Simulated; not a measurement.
The reference is NaI in the rock salt structure (space group Fm-3m, No. 225; a = 6.402 Å). Axes: x, y, z lie along the cube axes.

Calculations: PBEsol (PAW, without spin-orbit coupling).

Modification: the cell is compressed by 1.50 % along z with no lateral relaxation; the atoms relax in the strained cell.

Task: Predict the stress tensor and what it implies for the stiffness.

Result: Stress of the strained cell less that of the base (GPa, compression positive):
```
   0.12    0.00    0.00
   0.00    0.12    0.00
   0.00    0.00    0.60
```

Then −Δσ_ii/ε with ε = -0.0150 gives secant stiffness values (nonlinear terms included at this strain): C33 ≈ 40 GPa.

No phonon test of stability was made.
